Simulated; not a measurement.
Mo vacancy in bcc Mo (start: the Mo site; 54-site cell, 4×4×4 shifted sampling), host crystal and elements as references (Δμ(Mo) = 0.00 eV; only phases computed here count, gases as isolated molecules at 0 K). Method: PBE, PAW (plane waves to 420 eV). In charge state 0 (not spin-polarised) the formation energy is 2.96 eV. The crystal has 6.33 × 10^22 Mo sites per cm³.

Task: Estimate the equilibrium concentration at 900 K in the dilute limit, leaving out vibrational entropy and degeneracy.

Result: kT = 0.0776 eV; c = N exp(−E_f / kT) = 6.33 × 10^22 × exp(−38.2) ≈ 2 × 10^6 cm^-3. An error of 0.2 eV in E_f moves this by a factor of 13.
